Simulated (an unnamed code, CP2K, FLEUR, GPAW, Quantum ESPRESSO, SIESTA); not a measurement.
SrSi2Pd2 (I4/mmm, 5 atoms in the cell) computed with different codes at matched settings

Self-consistent single point.

```yaml
crystal:
  lattice:
    - [-2.15218, 2.15218, 5.00017]
    - [2.15218, -2.15218, 5.00017]
    - [2.15218, 2.15218, -5.00017]
  atoms:
    - { symbol: Sr, position: [0.00000, 0.00000, 0.00000] }
    - { symbol: Si, position: [0.37361, 0.37361, 0.00000] }
    - { symbol: Si, position: [0.62639, 0.62639, 0.00000] }
    - { symbol: Pd, position: [0.25000, 0.75000, 0.50000] }
    - { symbol: Pd, position: [0.75000, 0.25000, 0.50000] }
```

All programs got the same cell, k-point mesh and kind of occupations (in the unnamed code's words: kpoints.mp_grid.grid = 9 9 9; scf.occupations.method = gaussian; scf.occupations.width = 0.0147 Ry); potentials, basis and cutoffs are each program's usual ones.

| code | model | pressure (GPa) | largest force (eV/Å) | k-points | cutoff |
|---|---|---|---|---|---|
| SIESTA | LDA PW92, numerical atomic orbitals DZP, PseudoDojo LDA standard norm-conserving potentials (rewritten from UPF to PSML) | -0.50 | 0.345 | 365 | grid 350 Ry |
| CP2K | LDA (Pade form), GPW, DZVP-MOLOPT-SR-GTH basis, GTH-PADE potentials (GTH_POTENTIALS) | -7.47 | 0.381 | 365 | grid 500 Ry |
| GPAW | LDA (Perdew-Wang 92), GPAW PAW datasets LDA (gpaw-data 1.0.1) | -5.11 | 0.265 | 75 | 550 eV |
| FLEUR | LDA (Vosko-Wilk-Nusair), all-electron FLAPW (FLEUR), scalar-relativistic valence | – | 0.268 | 75 | Kmax 4.7 1/bohr |
| Quantum ESPRESSO | LDA (PZ), GBRV 1.5 ultrasoft (LDA) pseudopotentials | -5.46 | 0.258 | 75 | 40 Ry |
| unnamed code | LDA (PW92), PAW files made with PBE | -5.62 | 0.287 | 75 | default |

A dash marks a value that a program does not give, or that is left out as unsure.

The spread over the programs that give each value: pressure within 6.97 GPa; largest force within 0.123 eV/Å.

The starting cell comes from a database of computed structures (which also holds hypothetical and non-ambient phases and stackings), without a prior relaxation at this level. On the unnamed code's run: Spin polarisation is off. In the base run, with a pressure of about -6 GPa the cell is away from its equilibrium volume at this level.

Q: Why do the programs differ, and what cannot be compared?

A: Differences of this kind can come from the potentials, where these differ, and from what each basis and cutoff leave unconverged. The valence holds different numbers of electrons (SIESTA 54, CP2K 54, GPAW 50, FLEUR 50, Quantum ESPRESSO 50, the unnamed code 54). The zero of total energies and Fermi levels follows the potentials and each program's conventions, so they are not compared here. SIESTA and CP2K use small atom-centred bases, whose incompleteness enters pressures, forces and empty levels differently from a plane-wave cutoff. FLEUR treats all electrons, but the usual bases taken here (sphere radii, linearisation, local orbitals, empty states) were not tested for convergence, so the values are no reference for the others. The unnamed code's pressure is given at a fixed set of plane waves, as the other plane-wave codes print theirs. The unnamed code's smearing width of 0.0147 Ry equals the 0.2 eV of the others, so smearing does not explain the differences. The same LDA comes in different parametrisations, which differ slightly. The programs reduce the same mesh by symmetry to different extents, which changes the work and not the result. In the pressure, SIESTA (by 4.96) and CP2K (by 2.01) lie more than 1 GPa from the median of the plane-wave programs. In the force vectors, SIESTA (by 0.081) and CP2K (by 0.116) lie more than 0.08 eV/Å from the median of the plane-wave programs.

Left out of this page: ABINIT (stopped by limits of time or memory); Elk (not drawn, or without a comparable value).

Keys are those of the unnamed code.
